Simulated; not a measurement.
```yaml
crystal:
  lattice:
    - [3.88506, 0.00000, 0.00000]
    - [-1.94253, 3.36456, 0.00000]
    - [0.00000, 0.00000, 28.72480]
  atoms:
    - { symbol: Ga, position: [0.00000, 0.00000, 0.00013] }
    - { symbol: P, position: [0.00000, 0.00000, 0.08347] }
    - { symbol: Ga, position: [0.66667, 0.33333, 0.11129] }
    - { symbol: P, position: [0.66667, 0.33333, 0.19419] }
    - { symbol: Ga, position: [0.33333, 0.66667, 0.22212] }
    - { symbol: P, position: [0.33333, 0.66667, 0.30547] }
    - { symbol: Ga, position: [0.66667, 0.33333, 0.33347] }
    - { symbol: P, position: [0.66667, 0.33333, 0.41680] }
    - { symbol: Ga, position: [0.33333, 0.66667, 0.44462] }
    - { symbol: P, position: [0.33333, 0.66667, 0.52752] }
    - { symbol: Ga, position: [0.00000, 0.00000, 0.55545] }
    - { symbol: P, position: [0.00000, 0.00000, 0.63881] }
    - { symbol: Ga, position: [0.33333, 0.66667, 0.66680] }
    - { symbol: P, position: [0.33333, 0.66667, 0.75014] }
    - { symbol: Ga, position: [0.00000, 0.00000, 0.77795] }
    - { symbol: P, position: [0.00000, 0.00000, 0.86085] }
    - { symbol: Ga, position: [0.66667, 0.33333, 0.88879] }
    - { symbol: P, position: [0.66667, 0.33333, 0.97214] }
```

Method: PBE (plane waves to 420 eV, PAW). No spin–orbit coupling; PBE gaps are too small against experiment. Its k-point mesh 9×9×2, Fermi–Dirac width 0.01 eV.

**Question.** Which polytype is this, and how does it compare with the cubic form?

**Answer.** GaP 9R (hch), stacking ACBCBABAC, hexagonality 67 %, space group R3m (a stacking that need not occur in nature); +5.9 meV/atom against 3C, layer spacing over a = 0.8215 (ideal 0.8165), PBE gap 1.38 eV.
